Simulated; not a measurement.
Start of a relaxation of hcp Ru, six planes-slab (6 atoms):

```
CELL_PARAMETERS angstrom
      2.71000     0.00000     0.00000
     -1.35500     2.34693     0.00000
      0.00000     0.00000    28.84000
ATOMIC_POSITIONS crystal
  Ru 0.33333 0.66667 0.31207
  Ru 0.66667 0.33333 0.38724
  Ru 0.33333 0.66667 0.46241
  Ru 0.66667 0.33333 0.53759
  Ru 0.33333 0.66667 0.61276
  Ru 0.66667 0.33333 0.68793
```

Method: PBE+D3(BJ) (plane waves to 420 eV, PAW). Spin–orbit coupling is left out; the runs are not spin-polarised. Its k-point mesh 21×21×1, Fermi–Dirac width 0.05 eV.

Held fixed: cell quantities c, alpha, beta; free forces relaxed under 0.01 eV/Å.

What does it relax into, and how much energy is released?

The energy falls by 0.197 eV, and the end has space group P-3m1, which the start had and the run cannot lower.

```
CELL_PARAMETERS angstrom
      2.68011     0.00000     0.00000
     -1.34005     2.32104     0.00000
      0.00000     0.00000    28.84000
ATOMIC_POSITIONS crystal
  Ru 0.33333 0.66667 0.31642
  Ru 0.66667 0.33333 0.38824
  Ru 0.33333 0.66667 0.46239
  Ru 0.66667 0.33333 0.53761
  Ru 0.33333 0.66667 0.61176
  Ru 0.66667 0.33333 0.68358
```
